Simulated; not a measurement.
Start from PtSe₂ in the CdI2 type structure (space group P-3m1, No. 164; a = 3.739 Å, c = 4.630 Å; layered).

The values are results of PBEsol-D3(BJ), no spin-orbit coupling, not measurements.

Before the change:

| Item | Value |
|---|---|
| Band gap | zero |

One thing is altered: a free-standing slab of 1 layer (3 atoms, 3 a layer) is cut normal to the stacking axis, with 15 Å of vacuum and the in-plane cell relaxed.

Question: What does the calculation give for the band gap and excess energy per area of both faces after the change?

Answer: The band gap goes from zero to 1.36 eV; the excess energy per area of both faces (slab less bulk energy over the cell's area: twice a surface energy) comes out as 1.07 J/m² (uncertain by up to 0.04 J/m²).

The excess energy carries the mismatch between the slab's and the bulk's meshes. Spin-orbit coupling, missing from the scalar runs, can matter with Pt. No phonon test of stability was made. The final runs are not spin-polarised.
